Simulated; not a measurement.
## HgTe, response to strain

Start from HgTe in the zinc blende structure (space group F-43m, No. 216).

```
HgTe
1.0
    0.00000     3.25495     3.25495
    3.25495     0.00000     3.25495
    3.25495     3.25495     0.00000
Te Hg
1 1
Cartesian
  4.88243   4.88243   4.88243
  0.00000   0.00000   0.00000
```

Cartesian axes are those of the cell as printed.

Strains are applied to the cell and any free atomic positions relax; under biaxial strain the out-of-plane vector relaxes too; under stress the whole cell relaxes.

Calculations: PBEsol, scalar-relativistic without spin-orbit coupling, earlier PAW set.

Notes on the quantities. pressure: mean of the normal stresses, compression positive; energy relative to the base: free energy F.

| change | space group | shortest interatomic distance | pressure | energy relative to the base |
|---|---|---|---|---|
| base | F-43m (No. 216) | 5.327 bohr | 0.0 GPa | 0 meV/atom |
| biaxial strain −2.64 %, plane normal [001], relaxed out of plane | I-4m2 (No. 119) | 5.300 bohr | 0.7 GPa | +6.0 meV/atom |
| biaxial strain −0.86 %, plane normal [001], relaxed out of plane | I-4m2 (No. 119) | 5.318 bohr | 0.2 GPa | +0.6 meV/atom |
| biaxial strain +0.53 %, plane normal [001], relaxed out of plane | I-4m2 (No. 119) | 5.333 bohr | -0.1 GPa | +0.2 meV/atom |
| biaxial strain +3.44 %, plane normal [110], relaxed out of plane | Imm2 (No. 44) | 5.382 bohr | -1.5 GPa | +17 meV/atom |
| isotropic strain +0.98 % | F-43m (No. 216) | 5.379 bohr | -1.1 GPa | +3.8 meV/atom |
| isotropic strain +2.91 % | F-43m (No. 216) | 5.482 bohr | -2.9 GPa | +31 meV/atom |
| uniaxial strain ε_yy = +1.11 % | I-4m2 (No. 119) | 5.347 bohr | -0.5 GPa | +0.7 meV/atom |
| uniaxial strain ε_zz = +5.28 % | I-4m2 (No. 119) | 5.422 bohr | -1.9 GPa | +15 meV/atom |
| uniaxial stress, 5 GPa tension along x | I-4m2 (No. 119) | 5.439 bohr | – | +78 meV/atom |

A biaxial case was relaxed in a doubled cell and then solved in the primitive one. The mesh was chosen for an insulator and is coarse for gapless cases, the base among them. Beyond what the load breaks, stability against distortions was not tested. The final runs are not spin-polarised. Under uniaxial stress, 5 GPa tension along x the cell is stretched far beyond small strains, but each atom keeps its four nearest neighbours.
